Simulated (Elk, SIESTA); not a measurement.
A SIESTA input for a self-consistent single point of SrTe (P1, 2 atoms in the cell) (DFT, GGA PBEsol with spin-orbit coupling, numerical atomic orbitals DZP, PseudoDojo PBEsol fully relativistic norm-conserving potentials (rewritten from UPF to PSML)):

```
# files in the folder: Sr.psml Te.psml (PseudoDojo PBEsol fully relativistic)
SystemName  SrTe
SystemLabel srte

NumberOfAtoms                2
NumberOfSpecies              2
%block ChemicalSpeciesLabel
  1 38 Sr
  2 52 Te
%endblock ChemicalSpeciesLabel
LatticeConstant              1.0 Bohr
%block LatticeVectors
     7.725049219    0.000000000    0.000000000
     0.000000000    7.725049219    0.000000000
     0.000000000    0.000000000    7.725049219
%endblock LatticeVectors
AtomicCoordinatesFormat      Ang
%block AtomicCoordinatesAndAtomicSpecies
     0.054962084   -0.012059364    0.052353991  1
     1.988997916    2.056019364    1.991606009  2
%endblock AtomicCoordinatesAndAtomicSpecies

XC.functional                GGA
XC.authors                   PBEsol
PAO.BasisSize                DZP
PAO.EnergyShift              0.005 Ry
MeshCutoff                   300 Ry
%block kgrid.MonkhorstPack
    6   0   0  0.0
    0   6   0  0.0
    0   0   6  0.0
%endblock kgrid.MonkhorstPack
OccupationFunction           FD
ElectronicTemperature        50.0 meV
Spin                         spin-orbit
%block DM.InitSpin
  1 0.00 0.00 0.00
  2 0.00 0.00 0.00
%endblock DM.InitSpin

MaxSCFIterations             150
SCF.Mixer.Method             Pulay
SCF.Mixer.Weight             0.2
SCF.Mixer.History            8
SCF.DM.Tolerance             1.0E-04
Diag.ParallelOverK           true
WriteForces                  true
Charge.Mulliken              end
```

**Question.** Translate this input to Elk.

**Answer.** One input that does it (others would too):

```
tasks
  0

xctype
  22

spinorb
  .true.

rgkmax
  7.0

lmaxi
  3

nempty
  10

stype
  3

swidth
  0.00183747

scale
  1.889726125

avec
    4.0879200000    0.0000000000    0.0000000000
    0.0000000000    4.0879200000    0.0000000000
    0.0000000000    0.0000000000    4.0879200000

sppath
  'species/'

atoms
  2   : nspecies
  'Sr.in'   : spfname
  1   : natoms; atposl, bfcmt below
  0.0134450000  -0.0029500000  0.0128070000    0.0 0.0 0.0
  'Te.in'   : spfname
  1   : natoms; atposl, bfcmt below
  0.4865550000  0.5029500000  0.4871930000    0.0 0.0 0.0

ngridk
  6 6 6
```

Basis settings and potentials, where a program has them, do not carry over. This input uses DFT, PBEsol, spin-orbit coupling in second variation, all-electron FP-LAPW, Elk's shipped species files, default APW+lo basis.

The starting cell comes from a database of computed structures (which also holds hypothetical and non-ambient phases and stackings), without a prior relaxation at this level. Its atoms were displaced at random from the sites of space group no. 221.
